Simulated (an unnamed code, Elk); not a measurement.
An unnamed-code input for a self-consistent single point of Rb₂S (Fm-3m, 3 atoms in the cell) (DFT, LDA (PW92), plane waves, PAW files made with PBE):

Unnamed-code input:
```yaml
# Rb2S
crystal:
  lattice:
    - [0.00000000, 3.82216400, 3.82216400]
    - [3.82216400, 0.00000000, 3.82216400]
    - [3.82216400, 3.82216400, 0.00000000]
  atoms:
    - { symbol: Rb, position: [0.75000000, 0.75000000, 0.75000000] }
    - { symbol: Rb, position: [0.25000000, 0.25000000, 0.25000000] }
    - { symbol: S, position: [0.00000000, 0.00000000, 0.00000000] }
basis:
  ecutwfc: 420.0 eV
kpoints:
  mp_grid: { grid: [5, 5, 5] }
hamiltonian:
  xc: lda
  pseudopotentials: { paw: { folder: ./paw }, kind: paw }
scf:
  occupations: { method: fermi_dirac, width: 0.05 eV }
output:
  forces: true
  eigenvalues: true
  stress: true
```

Translate this input to Elk.

This is the input that was run for the ground state; it does not request the forces and stress that the unnamed-code input asks for (in Elk, stress is a separate task, 440). Spellings and numerical settings could be chosen otherwise.

```
tasks
  0

xctype
  3

rgkmax
  7.0

stype
  3

swidth
  0.00183747

scale
  1.889726125

avec
    0.0000000000    3.8221640000    3.8221640000
    3.8221640000    0.0000000000    3.8221640000
    3.8221640000    3.8221640000    0.0000000000

atoms
  2   : nspecies
  'Rb.in'   : spfname
  2   : natoms; atposl, bfcmt below
  0.7500000000  0.7500000000  0.7500000000    0.0 0.0 0.0
  0.2500000000  0.2500000000  0.2500000000    0.0 0.0 0.0
  'S.in'   : spfname
  1   : natoms; atposl, bfcmt below
  0.0000000000  0.0000000000  0.0000000000    0.0 0.0 0.0

ngridk
  5 5 5
```

Basis settings and potentials, where a program has them, do not carry over. This input uses DFT, LDA (PW92), all-electron FP-LAPW, Elk's shipped species files, default APW+lo basis. LDA parametrisations can differ slightly between programs. Both were run: gap on the mesh 1.850 eV in the unnamed code and 1.861 in Elk.

On Elk: the starting cell comes from a database of computed structures (which also holds hypothetical and non-ambient phases and stackings), without a prior relaxation at this level. Its lattice was rescaled by a random factor within 2.5 % of one. Values depend on the basis (sphere radii, cutoffs, local orbitals), which need not be converged.

On the unnamed code: the starting cell comes from a database of computed structures (which also holds hypothetical and non-ambient phases and stackings), without a prior relaxation at this level. Its lattice was rescaled by a random factor within 2.5 % of one.
